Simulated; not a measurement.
Substrate model: Si(100) 2x1 dimer surface, one row of 4 dimers, 5 layers, bottom layer H-capped and fixed, every top atom capped by H; cell 7.7 x 15.3 Å; about 5 Å thick over the host's atoms, 24 atoms held; the lower dihydride is canted and the layers over it are shifted sideways by a few tenths of an Å, alike in all states. Method: PBE-D3(BJ) (plane waves to 420 eV, PAW). Sampling: 2x1x1 k points. Some slab states were started with spin and the others were run without it. A thicker slab, a larger cell or a denser mesh can move such energies by a tenth of an eV or more. Energies are static: no zero-point or thermal part. Each state was relaxed from one prepared geometry.

One O a cell is brought to Si(100)-2x1:H. Relaxed result near the molecule:

| atom | x (Å) | y (Å) | z (Å) |
|---|---|---|---|
| Si(34) | 3.938 | 7.932 | 7.927 |
| Si(35) | 4.095 | 12.289 | 7.610 |
| Si(38) | 4.795 | 10.400 | 6.428 |
| H(60) | 4.216 | 7.472 | 9.326 |
| O(b0) | 4.832 | 9.310 | 7.693 |

What is the adsorption energy against the free O and the slab before, and how much of it is dispersion?

-6.56 eV (negative: bound); the D3 term gives -0.08 eV of it, the free O being spin-polarised. Bonds to the surface: Si(34)-O(b0) 1.66 Å, Si(38)-O(b0) 1.67 Å.

This adsorbed start lies 0.32 eV over the lowest one found with the same atoms.
